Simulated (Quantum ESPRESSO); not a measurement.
Output of a Quantum ESPRESSO run (abridged):

```
     Message from routine setup:
     using ibrav=0 with symmetry is DISCOURAGED, use correct ibrav instead
     G-vector sticks info
     --------------------
     sticks:   dense  smooth     PW     G-vecs:    dense   smooth      PW
     Sum        1433     717    213                71947    25441    4057

     bravais-lattice index     =            0
     lattice parameter (alat)  =       7.4999  a.u.
     unit-cell volume          =     744.6134 (a.u.)^3
     number of atoms/cell      =            7
     number of atomic types    =            3
     number of electrons       =       104.00
     number of Kohn-Sham states=           62
     kinetic-energy cutoff     =      40.0000  Ry
     charge density cutoff     =     320.0000  Ry
     scf convergence threshold =      1.0E-11
     mixing beta               =       0.7000
     number of iterations used =            8  plain     mixing
     Exchange-correlation= SLA  PW   PSX  PSC
                           (   1   4  10   8   0   0   0)

     crystal axes: (cart. coord. in units of alat)
               a(1) = (   1.000000   0.000000   0.000000 )
               a(2) = (   0.000000   1.000000   0.000000 )
               a(3) = (   0.000000   0.000000   1.765088 )

     reciprocal axes: (cart. coord. in units 2 pi/alat)
               b(1) = (  1.000000  0.000000  0.000000 )
               b(2) = (  0.000000  1.000000  0.000000 )
               b(3) = (  0.000000  0.000000  0.566544 )

     ./ag_pbesol_v1.4.uspp.F.UPF
     Pseudo is Ultrasoft + core correction, Zval = 19.0
     Using radial grid of  887 points,  6 beta functions with:
     Q(r) pseudized with  6 coefficients,  rinner =    1.300   1.300   1.300
                                                       1.300   1.300

     ./p_pbesol_v1.5.uspp.F.UPF
     Pseudo is Ultrasoft + core correction, Zval =  5.0
     Using radial grid of  903 points,  6 beta functions with:
     Q(r) pseudized with  8 coefficients,  rinner =    1.300   1.300   1.300
                                                       1.300   1.300

     ./pd_pbesol_v1.4.uspp.F.UPF
     Pseudo is Ultrasoft + core correction, Zval = 16.0
     Using radial grid of  887 points,  6 beta functions with:
     Q(r) pseudized with  8 coefficients,  rinner =    1.130   1.130   1.130
                                                       1.130   1.130

     atomic species   valence    mass     pseudopotential
     Ag               19.00   107.86820     Ag( 1.00)
     P                 5.00    30.97380     P ( 1.00)
     Pd               16.00   106.42000     Pd( 1.00)

     16 Sym. Ops., with inversion, found

   Cartesian axes

     site n.     atom                  positions (alat units)
         1        Ag     tau(   1) = (   0.5000000   0.5000000   0.0000000  )
         2        P      tau(   2) = (   0.0000000   0.0000000   0.8825442  )
         3        Pd     tau(   3) = (   0.0000000   0.0000000   0.0000000  )
         4        Pd     tau(   4) = (   0.5000000   0.0000000   1.2347323  )
         5        Pd     tau(   5) = (   0.5000000   0.0000000   0.5303561  )
         6        Pd     tau(   6) = (   0.0000000   0.5000000   1.2347323  )
         7        Pd     tau(   7) = (   0.0000000   0.5000000   0.5303561  )

     number of k points=    12  Fermi-Dirac smearing, width (Ry)=  0.0073
                       cart. coord. in units 2pi/alat
        k(    1) = (   0.0000000   0.0000000   0.0000000), wk =   0.0266667
        k(    2) = (   0.0000000   0.0000000   0.1888480), wk =   0.0533333
        k(    3) = (   0.0000000   0.2000000   0.0000000), wk =   0.1066667
   [... 9 lines left out ...]

     Dense  grid:    71947 G-vectors     FFT dimensions: (  45,  45,  75)

     Smooth grid:    25441 G-vectors     FFT dimensions: (  32,  32,  54)

     Initial potential from superposition of free atoms

     starting charge     100.9998, renormalised to     104.0000

     negative rho (up, down):  3.743E-01 0.000E+00

     Self-consistent Calculation

     iteration #  1     ecut=    40.00 Ry     beta= 0.70
     Davidson diagonalization with overlap
     ethr =  1.00E-02,  avg # of iterations =  3.2

     negative rho (up, down):  3.712E-01 0.000E+00

     total energy              =   -1299.63067195 Ry
     estimated scf accuracy    <       9.25241821 Ry

     iteration #  2     ecut=    40.00 Ry     beta= 0.70
     Davidson diagonalization with overlap
     ethr =  8.90E-03,  avg # of iterations =  2.1

     negative rho (up, down):  3.777E-01 0.000E+00

     total energy              =   -1301.50697706 Ry
     estimated scf accuracy    <      15.92668510 Ry

     iteration #  3     ecut=    40.00 Ry     beta= 0.70
     Davidson diagonalization with overlap
     ethr =  8.90E-03,  avg # of iterations =  2.1

     negative rho (up, down):  3.780E-01 0.000E+00

     total energy              =   -1303.37743331 Ry
     estimated scf accuracy    <       8.75436492 Ry

   [... 8 blocks of this kind left out ...]

     iteration # 12     ecut=    40.00 Ry     beta= 0.70
     Davidson diagonalization with overlap
     ethr =  3.16E-12,  avg # of iterations =  4.6

     negative rho (up, down):  3.796E-01 0.000E+00

     total energy              =   -1304.38680360 Ry
     estimated scf accuracy    <          5.5E-10 Ry

     iteration # 13     ecut=    40.00 Ry     beta= 0.70
     Davidson diagonalization with overlap
     ethr =  5.31E-13,  avg # of iterations =  2.2

     negative rho (up, down):  3.796E-01 0.000E+00

     End of self-consistent calculation

          k = 0.0000 0.0000 0.0000 (  3187 PWs)   bands (ev):

   -74.9419 -38.4428 -38.4360 -38.4360 -33.9800 -33.9800 -33.9676 -33.9676
   -33.8349 -33.7969 -33.7393 -33.7023 -33.5888 -33.5888 -33.5807 -33.5807
   -33.0426 -33.0389 -33.0389   3.9822   9.1893  10.3927  10.5907  10.5907
    11.1210  11.2107  11.2884  11.6586  11.6586  11.7631  12.0945  12.1891
    12.2877  13.4432  13.4432  13.5581  13.6284  13.9897  13.9897  14.8691
    14.8869  15.0025  15.0231  15.0231  15.0861  15.2987  15.3942  15.4499
    15.4499  15.8653  16.0531  16.0936  16.6358  16.6358  19.2400  19.9407
    21.8496  22.5133  22.5133  22.7810  22.7810  25.1648

          k = 0.0000 0.0000 0.1888 (  3206 PWs)   bands (ev):

   -74.9419 -38.4428 -38.4361 -38.4361 -33.9790 -33.9790 -33.9687 -33.9687
   -33.8374 -33.7966 -33.7363 -33.7027 -33.5890 -33.5890 -33.5806 -33.5806
   -33.0431 -33.0389 -33.0389   4.0101   8.9045  10.4670  10.4670  10.6150
    11.2569  11.3239  11.3669  11.7252  11.8468  12.0075  12.0179  12.0179
    12.4597  13.2647  13.2647  13.2874  13.7745  14.2636  14.2636  14.4449
    14.4449  14.7678  14.8253  15.0461  15.0712  15.0712  15.1774  15.4141
    15.8666  15.8848  16.0534  16.0933  17.7675  17.7675  18.1749  20.5575
    20.6871  20.6871  21.8572  24.7290  24.7290  25.3034

   [... 10 blocks of this kind left out ...]

     the Fermi energy is    16.2553 ev

!    total energy              =   -1304.38680360 Ry
     estimated scf accuracy    <          5.5E-12 Ry
     smearing contrib. (-TS)   =      -0.00785892 Ry
     internal energy E=F+TS    =   -1304.37894468 Ry

     The total energy is F=E-TS. E is the sum of the following terms:
     one-electron contribution =    -433.37829138 Ry
     hartree contribution      =     291.39590661 Ry
     xc contribution           =    -190.36814103 Ry
     ewald contribution        =    -972.02841888 Ry

     convergence has been achieved in  13 iterations

     negative rho (up, down):  3.796E-01 0.000E+00

     Forces acting on atoms (cartesian axes, Ry/au):

     atom    1 type  1   force =     0.00000000    0.00000000    0.00000000
     atom    2 type  2   force =     0.00000000    0.00000000    0.00000000
     atom    3 type  3   force =     0.00000000    0.00000000    0.00000000
     atom    4 type  3   force =     0.00000000    0.00000000    0.00260957
     atom    5 type  3   force =     0.00000000    0.00000000   -0.00260957
     atom    6 type  3   force =     0.00000000    0.00000000    0.00260957
     atom    7 type  3   force =     0.00000000    0.00000000   -0.00260957

     Total force =     0.005219     Total SCF correction =     0.000003

     negative rho (up, down):  3.796E-01 0.000E+00
          total   stress  (Ry/bohr**3)                   (kbar)     P=      -85.38
  -0.00057311   0.00000000   0.00000000          -84.31        0.00        0.00
   0.00000000  -0.00057311   0.00000000            0.00      -84.31        0.00
   0.00000000   0.00000000  -0.00059497            0.00        0.00      -87.52

   JOB DONE.
```

Q: Write an input that gives this output.

A: Other spellings and defaults could give the same log, and not every line can be read from it. The input that was run (DFT, PBEsol, plane waves, GBRV 1.5 ultrasoft (PBESOL) pseudopotentials):

```fortran
&control
   calculation = 'scf'
   outdir = './work'
   pseudo_dir = './'
   tprnfor = .true.
   tstress = .true.
/
&system
   ibrav = 0
   nat = 7
   ntyp = 3
   ecutwfc = 40
   ecutrho = 320
   occupations = 'smearing'
   smearing = 'fermi-dirac'
   degauss = 0.0073499
/
&electrons
   conv_thr = 1.0e-11
/
ATOMIC_SPECIES
Ag   107.8682  ag_pbesol_v1.4.uspp.F.UPF
P     30.9738  p_pbesol_v1.5.uspp.F.UPF
Pd   106.4200  pd_pbesol_v1.4.uspp.F.UPF
ATOMIC_POSITIONS angstrom
Ag    1.98438500    1.98438500    0.00000000
P     0.00000000    0.00000000    3.50261500
Pd    0.00000000    0.00000000    0.00000000
Pd    1.98438500    0.00000000    4.90036854
Pd    1.98438500    0.00000000    2.10486146
Pd    0.00000000    1.98438500    4.90036854
Pd    0.00000000    1.98438500    2.10486146
K_POINTS automatic
5 5 3  0 0 0
CELL_PARAMETERS angstrom
   3.96877000     0.00000000     0.00000000
   0.00000000     3.96877000     0.00000000
   0.00000000     0.00000000     7.00523000
```

The starting cell comes from a database of computed structures (which also holds hypothetical and non-ambient phases and stackings), without a prior relaxation at this level. Spin polarisation is off. With a pressure of about -9 GPa the cell is away from its equilibrium volume at this level.
